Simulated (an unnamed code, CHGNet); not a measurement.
For VSi2 (run as P6₄22, No. 181, with CHGNet and as its mirror image P6₂22, No. 180, with PBE-D3(BJ); the two have the same lattice parameters at any one level), the machine-learned potential CHGNet 0.3.0 (trained on PBE and PBE+U data) gives:

| Item | Result |
|---|---|
| lattice parameter a | 4.548 Å |
| lattice parameter c | 6.392 Å |

What does PBE-D3(BJ) in the unnamed code (plane waves, PAW) give for the same quantities?


- lattice constant a: 4.497 Å (falls by 1.1 %)
- lattice parameter c: 6.296 Å (drops by 1.5 %)

Changes are worked out from the printed values.

Unless a cell is named, each level is at its own relaxed cell (CHGNet 0.3.0 12.72, PBE-D3(BJ) 12.25 Å³/atom).

The crystal itself was run without spin with PBE-D3(BJ); a magnetic state was not tried in these runs.

The unnamed code's density-functional and Hartree–Fock values are scalar-relativistic unless marked +SOC, with PAW data made under PBE.

The unnamed code is a program for electronic structure.
